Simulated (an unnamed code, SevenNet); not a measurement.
**Ca(OH)2 (P-3m1, No. 164): properties by level of theory**

```tsv
level (code)	equilibrium lattice constant a (Å)	c axis length (Å)
SevenNet-l3i5 (SevenNet)	3.623	4.956
PBEsol (unnamed code)	3.561	4.767
HSE06 (unnamed code)	3.599	4.985
PBE0 (unnamed code)	3.597	4.974
```

Caveats: the relaxation could not lower the start's symmetry, so the cell can be a saddle point above a distorted one (SevenNet-l3i5, PBEsol, HSE06, PBE0). The unnamed code's density-functional and Hartree–Fock values are scalar-relativistic unless marked +SOC, with PAW data made under PBE.

Static lattice: no zero-point or thermal effects.

The unnamed code is a program for electronic structure.
